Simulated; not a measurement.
# SnS2, response to strain

Base system: SnS$_{2}$ (space group P6_3mc, No. 186; a cell from a computed database, its experimental status unchecked; layered, stacked along the Cartesian z axis).

```
CELL_PARAMETERS angstrom
      3.66845     0.00000     0.00000
     -1.83422     3.17697     0.00000
      0.00000     0.00000    11.65022
ATOMIC_POSITIONS crystal
  Sn 0.33333 0.66667 0.62508
  Sn 0.66667 0.33333 0.12508
  S  0.66667 0.33333 0.75190
  S  0.33333 0.66667 0.25190
  S  0.00000 0.00000 0.99802
  S  0.00000 0.00000 0.49802
```

Cartesian axes are those of the cell as printed.

Strains are applied to the cell and any free atomic positions relax; under biaxial strain the out-of-plane vector relaxes too.

Calculations: PBE-D3(BJ) (PAW; 420 eV plane waves; without spin-orbit coupling), earlier PAW set.

Candidates:
(a) uniaxial strain ε_zz = +0.44 %
(b) biaxial strain −4.23 %, plane normal [001], relaxed out of plane
(c) isotropic strain −5.18 %

For the base:

The band gap comes out as 1.07 eV.

### Question
Order them by band gap, highest first.

### Answer
(a) uniaxial strain ε_zz = +0.44 % (1.10 eV), (b) biaxial strain −4.23 %, plane normal [001], relaxed out of plane (1.08 eV), (c) isotropic strain −5.18 % (0.82 eV)

Stability against distortions was not tested.
